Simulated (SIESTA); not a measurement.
# A self-consistent single point of CaMg6Ga (Amm2, 8 atoms in the cell) with SIESTA

Method of the run: GGA PBEsol, numerical atomic orbitals DZP, PseudoDojo PBEsol standard norm-conserving potentials (rewritten from UPF to PSML) (SIESTA).

Input as run:

```
# files in the folder: Ca.psml Mg.psml Ga.psml (PseudoDojo PBEsol standard)
SystemName  CaMg6Ga
SystemLabel CaMg6Ga

NumberOfAtoms                8
NumberOfSpecies              3
%block ChemicalSpeciesLabel
  1 20 Ca
  2 12 Mg
  3 31 Ga
%endblock ChemicalSpeciesLabel
LatticeConstant              1.0 Bohr
%block LatticeVectors
     9.736700474    0.000000000    0.000000000
     0.000000000    6.013486474   10.967923184
     0.000000000   -6.013486474   10.967923184
%endblock LatticeVectors
AtomicCoordinatesFormat      Fractional
%block AtomicCoordinatesAndAtomicSpecies
     0.500000000    0.171610000    0.171610000  1
     0.500000000    0.668230000    0.171810000  2
     0.500000000    0.171810000    0.668230000  2
     0.000000000    0.821660000    0.341180000  2
     0.000000000    0.341180000    0.821660000  2
     0.000000000    0.339520000    0.339520000  2
     0.000000000    0.827110000    0.827110000  2
     0.500000000    0.658890000    0.658890000  3
%endblock AtomicCoordinatesAndAtomicSpecies

XC.functional                GGA
XC.authors                   PBEsol
PAO.BasisSize                DZP
PAO.EnergyShift              0.01 Ry
MeshCutoff                   350 Ry
%block kgrid.MonkhorstPack
    5   0   0  0.0
    0   4   0  0.0
    0   0   4  0.0
%endblock kgrid.MonkhorstPack
OccupationFunction           FD
ElectronicTemperature        0.1 eV

MaxSCFIterations             150
SCF.Mixer.Method             Pulay
SCF.Mixer.Weight             0.25
SCF.Mixer.History            6
SCF.DM.Tolerance             1.0E-04
Diag.ParallelOverK           true
WriteForces                  true
```

Log, with long lists cut:

```
reinit: Reading from file input.fdf

reinit: System Name: CaMg6Ga
reinit: System Label: CaMg6Ga

coor:   Atomic-coordinates input format  =     Fractional

siesta: Atomic coordinates (Bohr) and species
siesta:      4.86835   0.00000   3.76441  1        1
siesta:      4.86835   2.98521   9.21349  2        2
siesta:      4.86835  -2.98521   9.21349  2        3
siesta:      0.00000   2.88936  12.75394  2        4
siesta:      0.00000  -2.88936  12.75394  2        5
siesta:      0.00000   0.00000   7.44766  2        6
siesta:      0.00000   0.00000  18.14336  2        7
siesta:      4.86835   0.00000  14.45331  3        8

siesta: System type = bulk

initatomlists: Number of atoms, orbitals, and projectors:      8    81    84

siesta: ******************** Simulation parameters ****************************
redata: Spin configuration                          = none
redata: Time-Reversal Symmetry                      = T
redata: Number of Atomic Species                    =        3
redata: Mesh Cutoff                                 =   350.0000 Ry
redata: Net charge of the system                    =     0.0000 |e|
redata: Min. number of SCF Iter                     =        0
redata: Max. number of SCF Iter                     =      150
redata: SCF convergence failure will abort job
redata: SCF mix quantity                            = Hamiltonian
redata: Mix DM or H after convergence               =   F
redata: Recompute H after scf cycle                 =   F
redata: Mix DM in first SCF step                    =   T
redata: No kicks to SCF
redata: DM Mixing Weight for Kicks                  =     0.5000
redata: Require Harris convergence for SCF          =   F
redata: Harris energy tolerance for SCF             =     0.000100 eV
redata: Require DM convergence for SCF              =   T
redata: DM tolerance for SCF                        =     0.000100
redata: Require EDM convergence for SCF             =   F
redata: EDM tolerance for SCF                       =     0.001000 eV
redata: Require H convergence for SCF               =   T
redata: Hamiltonian tolerance for SCF               =     0.001000 eV
redata: Require (free) Energy convergence for SCF   =   F
redata: (free) Energy tolerance for SCF             =     0.000100 eV
redata: Using DFT-D3 dispersion                     =   F
redata: Using Saved Data (generic)                  =   F
redata: Method of Calculation                       = Diagonalization
redata: Electronic Temperature                      =  1160.4518 K
redata: Number of TDED substeps                     =        3
redata: Dynamics option                             = Single-point calculation
redata: Save all siesta data in one NC              =   F
redata: ***********************************************************************

%block SCF.Mixers
  Pulay
%endblock SCF.Mixers

%block SCF.Mixer.Pulay
  # Mixing method
  method pulay
  variant stable

  # Mixing options
  weight 0.2500
  weight.linear 0.2500
  history 6
%endblock SCF.Mixer.Pulay

DM_history_depth set to one: no extrapolation allowed by default for geometry relaxation
Size of DM history Fstack: 1
Total number of electrons:    83.000000
Total ionic charge:    83.000000

* ProcessorY, Blocksize:    1  64

* Orbital distribution balance (max,min):    81    81

k-point displ. along   2 input, could be:     0.00    0.50
k-point displ. along   3 input, could be:     0.00    0.50
 Kpoints in:           48 . Kpoints trimmed:           44

siesta: k-grid: Number of k-points = 44
siesta: k-points from Monkhorst-Pack grid
siesta: k-cutoff (effective) =    12.729 Ang
siesta: k-point supercell and displacements
siesta: k-grid:     5     0     0      0.000
siesta: k-grid:     0     4     0      0.000
siesta: k-grid:     0     0     4      0.000

diag: Algorithm                                     = D&C
diag: Parallel over k                               =   F
diag: Use parallel 2D distribution                  =   F
diag: Parallel block-size                           = 64
diag: Parallel distribution                         =     1 x     1
diag: Used triangular part                          = Lower
diag: Absolute tolerance                            =  0.100E-15
diag: Orthogonalization factor                      =  0.100E-05
diag: Memory factor                                 =  1.0000

superc: Internal auxiliary supercell:     5 x     5 x     5  =     125
superc: Number of atoms, orbitals, and projectors:   1000  10125  10500

                        Single-point calculation

superc: Internal auxiliary supercell:     5 x     5 x     5  =     125
superc: Number of atoms, orbitals, and projectors:   1000  10125  10500

outcell: Unit cell vectors (Ang):
        5.152440    0.000000    0.000000
        0.000000    3.182200    5.803975
        0.000000   -3.182200    5.803975

outcell: Cell vector modules (Ang)   :    5.152440    6.619103    6.619103
outcell: Cell angles (23,13,12) (deg):     57.4701     90.0000     90.0000
outcell: Cell volume (Ang**3)        :    190.3250
new_DM -- step:     1
Initializing Density Matrix...

Attempting to read DM from file... Failed...
DM filled with atomic data:

InitMesh: MESH = 64 x 72 x 72 = 331776
InitMesh: Mesh cutoff (required, used) =   350.000   425.320 Ry

stepf: Fermi-Dirac step function

        iscf     Eharris(eV)        E_KS(eV)     FreeEng(eV)     dDmax    Ef(eV) dHmax(eV)
   scf:    1   -12786.518468   -12803.421687   -12803.517964  1.631575 -3.079724  4.042949
   scf:    2   -12803.979770   -12803.744404   -12803.838213  0.065870 -3.103457  2.708437
   scf:    3   -12803.976829   -12803.870027   -12803.962990  0.067172 -3.135027  1.030229
   scf:    4   -12803.912254   -12803.893553   -12803.986585  0.044169 -3.159804  0.078446
   scf:    5   -12803.894526   -12803.894158   -12803.987145  0.004544 -3.162227  0.048791
   scf:    6   -12803.894214   -12803.894193   -12803.987201  0.002928 -3.162651  0.007544
   scf:    7   -12803.894167   -12803.894181   -12803.987205  0.000538 -3.162912  0.003904
   scf:    8   -12803.894177   -12803.894179   -12803.987205  0.000133 -3.162907  0.001216
   scf:    9   -12803.894177   -12803.894178   -12803.987205  0.000032 -3.162922  0.000531

SCF Convergence by DM+H criterion
max |DM_out - DM_in|         :     0.0000320673
max |H_out - H_in|      (eV) :     0.0005310741
SCF cycle converged after 9 iterations

Using DM_out to compute the final energy and forces

siesta: E_KS(eV) =           -12803.8942

siesta: E_KS - E_eggbox =    -12803.8942

siesta: Atomic forces (eV/Ang):
     1    0.000000    0.000000    0.027224
     2    0.000000    0.095818    0.001046
     3    0.000000   -0.095818    0.001046
     4   -0.000000   -0.089421   -0.190600
     5   -0.000000    0.089421   -0.190600
     6    0.000000    0.000000    0.225338
     7   -0.000000   -0.000000    0.027168
     8    0.000000   -0.000000    0.105038
   Tot   -0.000000    0.000000    0.005660
   Max    0.225338
   Res    0.084238    sqrt( Sum f_i^2 / 3N )
   Max    0.225338    constrained

Stress tensor Voigt[x,y,z,yz,xz,xy] (kbar):      -34.10      -17.89       -8.50       -0.00       -0.00        0.00
(Free)E + p*V (eV/cell)   -12801.5919
Target enthalpy (eV/cell)   -12803.9872

siesta: Program's energy decomposition (eV):
siesta: Ebs     =     -3166.538773
siesta: Eions   =     15722.095264
siesta: Ena     =      1189.276091
siesta: Ekin    =      7567.698699
siesta: Enl     =     -3890.469423
siesta: Eso     =         0.000000
siesta: Edftu   =         0.000000
siesta: DEna    =        76.415916
siesta: DUscf   =         2.122973
siesta: DUext   =         0.000000
siesta: Ex      =     -1902.031620
siesta: Ec      =      -124.811550
siesta: Exc     =     -2026.843170
siesta: Eharris =    -12803.894177
siesta: Etot    =    -12803.894178
siesta: FreeEng =    -12803.987205

siesta: Atomic forces (eV/Ang):
siesta:      1    0.000000    0.000000    0.027224
siesta:      2    0.000000    0.095818    0.001046
siesta:      3    0.000000   -0.095818    0.001046
siesta:      4   -0.000000   -0.089421   -0.190600
siesta:      5   -0.000000    0.089421   -0.190600
siesta:      6    0.000000    0.000000    0.225338
siesta:      7   -0.000000   -0.000000    0.027168
siesta:      8    0.000000   -0.000000    0.105038
siesta: ----------------------------------------
siesta:    Tot   -0.000000    0.000000    0.005660

siesta: Stress tensor (static) (eV/Ang**3):
siesta:    -0.021282   -0.000000    0.000000
siesta:     0.000000   -0.011168   -0.000000
siesta:    -0.000000   -0.000000   -0.005305

siesta: Cell volume =        190.325046 Ang**3

siesta: Pressure (static):
siesta:                Solid            Molecule  Units
siesta:           0.00013707          0.00014774  Ry/Bohr**3
siesta:           0.01258515          0.01356521  eV/Ang**3
siesta:          20.16363133         21.73386878  kBar
```

The run converged in 9 iterations.

The starting cell comes from a database of computed structures (which also holds hypothetical and non-ambient phases and stackings), without a prior relaxation at this level. Values carry the incompleteness of an atom-centred basis.

Cost on one core of a shared machine: under a minute.
